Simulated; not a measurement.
Input of the mobility step, PBE, finite-displacement electron-phonon coupling, linearised Boltzmann equation, C (Fd-3m). Condition of this run: supercell 3x3x3, k mesh 9x9x9.

Input:
```
crystal:
  lattice:
    - [0.0, 1.7857844636, 1.7857844636]
    - [1.7857844636, 0.0, 1.7857844636]
    - [1.7857844636, 1.7857844636, 0.0]
  atoms:
    - { symbol: C, position: [0.0, 0.0, 0.0] }
    - { symbol: C, position: [0.25, 0.25, 0.25] }
kpoints:
  mp_grid: { grid: [9, 9, 9] }
hamiltonian:
  xc: pbe
  pseudopotentials: { kind: paw }
scf:
  occupations: { method: fixed }
phonons:
  supercell: [3, 3, 3]
  carrier_mobility: { temperatures: [150, 200, 250, 300, 350, 400, 500, 600] }
```

An excerpt of its output:

```
--- Carrier mobility (electrons): potentials and phonons of a 3×3×3 supercell ---
  scattering by the run's harmonic phonons alone; scattering by impurities, by other carriers and their screening is left out, and so is spin–orbit coupling
  band edge at 17.3703 eV
  valley at (0.0000 0.3607 0.3607), 6 points alike, 0.00 meV above the edge
  a displaced site's charge and quadrupole, each over the dielectric constant: up to 0.000 e and 0.199 e·Å; the charges' sum missed by 0.157 e
  the run chose the mesh 122×122×122 (1.5 steps from a valley's bottom to the thermal energy of 150 K, as the couplings on a denser one leave too little of the memory); type phonons.carrier_mobility.mesh for another
  mobility, cm²/(V·s), of a tensor a third of its trace; what the velocities' spread within the cells of the mesh adds; mean energy transported, in kT; Lorenz number, in (k/e)²:
           mesh  steps/k_T     T (K)         cm⁻³     solution         MRTA        SERTA  in cells    energy    Lorenz
    122×122×122       1.47    150.00          few     5.3168e3     5.2954e3     5.1512e3    7.77 %     1.964     1.910
    122×122×122       1.70    200.00          few     3.3235e3     3.3114e3     3.2201e3    5.86 %     1.959     1.836
    122×122×122       1.90    250.00          few     2.2497e3     2.2417e3     2.1820e3    4.67 %     1.941     1.701
    122×122×122       2.08    300.00          few     1.5772e3     1.5715e3     1.5326e3    3.87 %     1.912     1.538
    122×122×122       2.25    350.00          few     1.1297e3     1.1255e3     1.1003e3    3.30 %     1.875     1.383
    122×122×122       2.41    400.00          few     8.2552e2     8.2237e2     8.0609e2    2.89 %     1.833     1.255
    122×122×122       2.69    500.00          few     4.7064e2     4.6887e2     4.6172e2    2.35 %     1.752     1.105
    122×122×122       2.95    600.00          few     2.9235e2     2.9134e2     2.8789e2    2.01 %     1.688     1.064
       61×61×61       0.74    150.00          few     5.7558e3     5.7267e3     5.6939e3   30.71 %     1.868     1.897
       61×61×61       0.85    200.00          few     3.4911e3     3.4760e3     3.4482e3   23.62 %     1.895     1.844
       61×61×61       0.95    250.00          few     2.3212e3     2.3117e3     2.2902e3   18.95 %     1.900     1.713
       61×61×61       1.04    300.00          few     1.6085e3     1.6021e3     1.5864e3   15.67 %     1.886     1.548
       61×61×61       1.13    350.00          few     1.1436e3     1.1391e3     1.1281e3   13.31 %     1.859     1.389
       61×61×61       1.20    400.00          few     8.3194e2     8.2859e2     8.2115e2   11.61 %     1.823     1.259
       61×61×61       1.34    500.00          few     4.7212e2     4.7029e2     4.6686e2    9.39 %     1.747     1.106
       61×61×61       1.47    600.00          few     2.9267e2     2.9164e2     2.8998e2    8.00 %     1.685     1.064
  SERTA leaves out what is scattered into a state
  not converged in the mesh: from the mesh of half the divisions the mobility moves by up to 8.26 %; 7.8 % of it stand in the velocities' spread within the cells; MRTA moves by up to 8.14 %; SERTA moves by up to 10.54 % and is not to be used
  the changes of the potential over all sites missed a rigid shift's by 0.01 % (the site terms' by 0.57 %)
  the long waves of the potentials, up to 1.016 1/Å, are read off 3 elongated supercells
  the phonons are corrected at the wavevectors of the elongated supercells: the repeat alone misses a frequency there by up to 5.31 %, and what leaves one of them out by up to 2.96 %
```

Scattering by harmonic phonons alone: no impurities, screening or carrier-carrier scattering, bands fixed at 0 K. From a coarser fine mesh the mobilities move by up to 8.26 % (at 150 K). The mesh was bound by memory.
